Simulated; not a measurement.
Consider the following.

```xyz
2
Lattice="4.2476 0.0000 0.0000 0.0000 6.0071 0.0000 2.1238 3.0035 2.1898" Properties=species:S:1:pos:R:3 pbc="T T T"
Te     4.2476     4.5214     2.1898
Zn     0.0000    -0.0161     0.0000
```

No spin polarisation.

All numbers come from r2SCAN (PAW, spin-orbit coupling left out), earlier PAW set. Settings: 9×9×9 k-points, 0.05 eV Fermi–Dirac smearing.

Question: What is the computed pressure (mean of the normal stresses, compression positive)?

Answer: 1.19 GPa.

Question: Predict the electron mass (principal values).

Answer: 0.10, 0.12, 0.13 mₑ (at Γ).

Question: Estimate the band gap.

Answer: 1.80 eV.

Spin-orbit coupling, missing from the scalar runs, can matter with Te. The cells carry an imposed strain or load. Masses are band curvatures over ±0.01 Å⁻¹ around the edge. Stability against distortions was not tested. The cell was made from ZnTe in the zinc blende structure (space group F-43m, No. 216) by this change: biaxial strain −1.76 %, plane normal [110], relaxed out of plane.
